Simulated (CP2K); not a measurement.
**Input and output of a self-consistent single point for CdSe (P6_3mc, 8 atoms in the cell) (CP2K)**

Computed with PBE, GPW, DZVP-MOLOPT-SR-GTH basis, GTH-PBE potentials (GTH_POTENTIALS) in CP2K.

This input was run:

```
&GLOBAL
  PROJECT cdse
  RUN_TYPE ENERGY_FORCE
  PRINT_LEVEL LOW
&END GLOBAL
&FORCE_EVAL
  METHOD Quickstep
  STRESS_TENSOR ANALYTICAL
  &DFT
    BASIS_SET_FILE_NAME BASIS_MOLOPT
    POTENTIAL_FILE_NAME GTH_POTENTIALS
    &QS
      METHOD GPW
      EPS_DEFAULT 1E-10
    &END QS
    &MGRID
      CUTOFF 500
      REL_CUTOFF 50
      NGRIDS 5
    &END MGRID
    &SCF
      SCF_GUESS ATOMIC
      EPS_SCF 1E-6
      MAX_SCF 100
      ADDED_MOS 12
      &DIAGONALIZATION
        ALGORITHM STANDARD
      &END DIAGONALIZATION
      &MIXING
        METHOD BROYDEN_MIXING
        ALPHA 0.3
        NBUFFER 8
        BETA 1
      &END MIXING
      &SMEAR ON
        METHOD GAUSSIAN
        SIGMA [eV] 0.136
      &END SMEAR
    &END SCF
    &KPOINTS
      SCHEME MONKHORST-PACK 4 4 1
      GAMMA_CENTERED T
    &END KPOINTS
    &XC
      &XC_FUNCTIONAL PBE
      &END XC_FUNCTIONAL
    &END XC
    &PRINT
      &MO
        EIGENVALUES T
        OCCUPATION_NUMBERS T
        NDIGITS 8
        FILENAME mo
        &EACH
          QS_SCF 0
        &END EACH
        ADD_LAST NUMERIC
      &END MO
      &MULLIKEN OFF
      &END MULLIKEN
    &END PRINT
  &END DFT
  &SUBSYS
    &CELL
      A 4.36314600 0.00000000 0.00000000
      B -2.18157300 3.77859500 0.00000000
      C 0.00000000 0.00000000 14.28382100
      PERIODIC XYZ
    &END CELL
    &COORD
      Cd       0.00000000     0.00000000     0.00000000
      Cd       0.00000000     0.00000000     7.14191050
      Cd       2.18157518     1.25953041    10.71543684
      Cd      -0.00000218     2.51906459     3.57352634
      Se       0.00000000     0.00000000    11.60074806
      Se       0.00000000     0.00000000     4.45883756
      Se       2.18157518     1.25953041     8.04593353
      Se      -0.00000218     2.51906459     0.90402303
    &END COORD
    &KIND Cd
      BASIS_SET DZVP-MOLOPT-SR-GTH-q12
      POTENTIAL GTH-PBE-q12
    &END KIND
    &KIND Se
      BASIS_SET DZVP-MOLOPT-SR-GTH-q6
      POTENTIAL GTH-PBE-q6
    &END KIND
  &END SUBSYS
  &PRINT
    &FORCES ON
    &END FORCES
    &STRESS_TENSOR ON
    &END STRESS_TENSOR
  &END PRINT
&END FORCE_EVAL
```

Log, with long lists cut:

```
 GLOBAL| Method name                                                        CP2K
 GLOBAL| Project name                                                       cdse
 GLOBAL| Run type                                                   ENERGY_FORCE

 TOTAL NUMBERS AND MAXIMUM NUMBERS

  Total number of            - Atomic kinds:                                   2
                             - Atoms:                                          8
                             - Shell sets:                                     8
                             - Shells:                                        48
                             - Primitive Cartesian functions:                 36
                             - Cartesian basis functions:                    176
                             - Spherical basis functions:                    152

  Maximum angular momentum of- Orbital basis functions:                        3
                             - Local part of the GTH pseudopotential:          0
                             - Non-local part of the GTH pseudopotential:      4

 SCF PARAMETERS         Density guess:                                    ATOMIC
                        max_scf:                                             100
                        max_diis:                                              4
                        eps_scf:                                        1.00E-06
                        eps_diis:                                       1.00E-01
                        eps_eigval:                                     1.00E-05
                        level_shift [a.u.]:                             0.000000
                        added MOs                                        12    0
                        Mixing method:                            BROYDEN_MIXING
                                                charge density mixing in g-space
                        Smear method:                                   GAUSSIAN
                        Smearing width (sigma) [a.u.]:                  5.00E-03
                        Accuracy threshold:                             1.00E-10
                        No outer SCF

 Extrapolation method: initial_guess

 Number of electrons:                                                         72
 Number of occupied orbitals:                                                 36
 Number of molecular orbitals:                                                48

 Number of orbital functions:                                                152
 Number of independent orbital functions:                                    152

 SCF WAVEFUNCTION OPTIMIZATION

  Step     Update method      Time    Convergence         Total energy    Change
     1 NoMix/Diag. 0.30E+00      -     2.01603890      -222.3798343675 -2.22E+02
     2 Broy./Diag. 0.30E+00      -     0.05755888      -222.0002943683  3.80E-01
     3 Broy./Diag. 0.30E+00      -     0.11295509      -222.0825611617 -8.23E-02
     4 Broy./Diag. 0.30E+00      -     0.00309408      -222.2169158206 -1.34E-01
     5 Broy./Diag. 0.30E+00      -     0.00276445      -222.2132810948  3.63E-03
     6 Broy./Diag. 0.30E+00      -     0.00052276      -222.1945156153  1.88E-02
     7 Broy./Diag. 0.30E+00      -     0.00063433      -222.1688009776  2.57E-02
   [... 5 lines left out ...]
    13 Broy./Diag. 0.30E+00      -     0.00000417      -222.1692982802 -2.75E-05
    14 Broy./Diag. 0.30E+00      -     0.00000629      -222.1693045880 -6.31E-06
    15 Broy./Diag. 0.30E+00      -     0.00000179      -222.1693051760 -5.88E-07
    16 Broy./Diag. 0.30E+00      -     0.00000212      -222.1693078945 -2.72E-06
    17 Broy./Diag. 0.30E+00      -     0.00000029      -222.1693069385  9.56E-07

  *** SCF run converged in    17 steps ***

  Electronic density on regular grids:        -71.9999999935        0.0000000065
  Core density on regular grids:               71.9999999900       -0.0000000100
  Total charge density on r-space grids:       -0.0000000036
  Total charge density g-space grids:          -0.0000000036

  Overlap energy of the core charge distribution:               0.00000000370017
  Self energy of the core charge distribution:               -375.08047607838006
  Core Hamiltonian energy:                                    114.39881541343543
  Hartree energy:                                              73.35500104782800
  Exchange-correlation energy:                                -34.84263434021187
  Smearing free energy correction:                             -0.00001298486485
  Fermi energy:                                                 0.10700795617257

  Total energy:                                              -222.16930693845325
  Total energy (extrapolated to sigma->0):                   -222.16930044602083

 ENERGY| Total FORCE_EVAL ( QS ) energy [hartree]           -222.169306140425164

 FORCES| Atomic forces [hartree/bohr]
 FORCES|   Atom     x               y               z               |f|
 FORCES|      1 -1.89386093E-07  1.00651840E-07 -5.02315040E-04   5.02315086E-04
 FORCES|      2  1.89386101E-07 -1.00651814E-07 -5.02315305E-04   5.02315350E-04
 FORCES|      3 -1.91283134E-07  1.04133157E-07 -8.01023915E-05   8.01026876E-05
 FORCES|      4  1.91283128E-07 -1.04133147E-07 -8.01034060E-05   8.01037021E-05
 FORCES|      5  2.21674576E-07 -1.19145417E-07  1.84593385E-03   1.84593386E-03
 FORCES|      6 -2.21674281E-07  1.19145783E-07  1.84593403E-03   1.84593405E-03
 FORCES|      7 -2.15430765E-07  1.17394623E-07 -1.26295694E-03   1.26295696E-03
 FORCES|      8  2.15430718E-07 -1.17394715E-07 -1.26295638E-03   1.26295641E-03
 FORCES| Sum     2.48853654E-13  3.10429521E-13  1.11841474E-06
 FORCES| Total atomic force                                       1.11841474E-06

 STRESS| Analytical stress tensor [bar]
 STRESS|                        x                   y                   z
 STRESS|      x        1.40491507099E+04   1.17739818840E-01   2.72631553503E-09
 STRESS|      y        1.17739818840E-01   1.40493529480E+04  -2.47459357291E-08
 STRESS|      z        2.72631553503E-09  -2.47459357291E-08   1.07820196636E+04
 STRESS| 1/3 Trace                                             1.29601744405E+04
```

The run converged in 17 iterations.

The starting cell was generated: these elements placed on a structure prototype, without a prior relaxation; it need not be a known phase or ordering of this composition. Values carry the incompleteness of an atom-centred basis.

Cost on one core of a shared machine: roughly 40 s.
